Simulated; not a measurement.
Data:

```
Ni3N
1.0
    4.38500     0.00000     0.00000
    2.19250     3.79752     0.00000
    0.00000     0.00000     4.42674
Ni N
6 2
Direct
  0.00000   0.67217   0.50000
  0.32783   0.67217   0.00000
  0.32783   0.00000   0.50000
  0.00000   0.32783   0.00000
  0.67217   0.32783   0.50000
  0.67217   0.00000   0.00000
  0.66667   0.66667   0.75000
  0.33333   0.33333   0.25000
```

No spin polarisation.

Level of theory: DFT with PBEsol, PAW potentials and a 420 eV plane-wave cutoff, no spin-orbit coupling. Settings: 12×12×11 k-points, 0.05 eV Fermi–Dirac smearing.

**Question.** Estimate the band gap.

**Answer.** Zero.

**Question.** Predict the pressure (mean of the normal stresses, compression positive).

**Answer.** 8.0 GPa.

**Question.** Estimate the space group.

**Answer.** P6_322 (No. 182).

The cells carry an imposed strain or load. Stability against distortions was not tested. All final runs are without spin polarisation. The cell was made from Ni₃N (space group P6_322, No. 182; non-magnetic; a cell from a computed database, its experimental status unchecked) by this change: biaxial strain −3.54 %, plane normal [001], relaxed out of plane.
